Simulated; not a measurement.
## Point defect B on the Zr site (B_Zr) in monoclinic ZrO2

These are PBE, PAW (plane waves to 420 eV) values and carry that method's errors. Cell: 96 sites, 2×2×2; final energies on a 2×2×2 shifted mesh. Site at the start: the Zr site. Energies of charged states are corrected for periodic images (point charge plus alignment at distant sites). Dielectric constants: PBE linear response of the host. A cell of this size leaves errors of a few tenths of an eV.  Spin–orbit coupling is left out. Each state is the lowest found from its start.

Formation energies E_f are given with the Fermi level at the valence-band maximum. Chemical conditions: O-rich (Δμ(Zr) = -10.26 eV, Δμ(B) = -5.92 eV, bounded by B2O3 (P3_121); only phases computed here count, gases as isolated molecules at 0 K); Zr-rich (Δμ(Zr) = 0.00 eV, Δμ(B) = -1.53 eV, bounded by ZrB2 (P6/mmm); only phases computed here count, gases as isolated molecules at 0 K). Reference phases: B: alpha boron, Zr: hcp Zr.

In at least one state atoms left their starting sites on relaxation (a large move, or an atom on the emptied site), so the name describes the start.

| charge | moment (μB) | point group | largest move off a lattice site (Å) | image correction with alignment (eV) | E_f, O-rich (eV) | E_f, Zr-rich (eV) |
|---|---|---|---|---|---|---|
| +1† | not spin-polarised | – | 1.31 | -0.30 | – | – |
| 0* | 1.0 | C1 | 1.31 | – | – | – |
| −1 | not spin-polarised | C1 | 1.31 | 0.36 | 2.16 | 8.03 |

* At this level the carrier isn't localised at the defect: at charge 0 holes occupy the valence band. Such a state is shallow or no state of the defect, and this cell gives it no level.

† Not settled in this cell, so no level is given: charge +1: a level filled in part, carriers not clearly localised, level within 0.1 eV of a band edge or past it.

Point groups are those of the whole cell at tolerances of 0.03 and 0.1 Å ("near" where only the looser one holds); none is given for unsettled states.

Flagged in the runs: a host whose relaxation on this sampling wasn't shown to rest, a strain field that reaches the edge of the cell.

All states together cost very roughly 120 core-minutes.
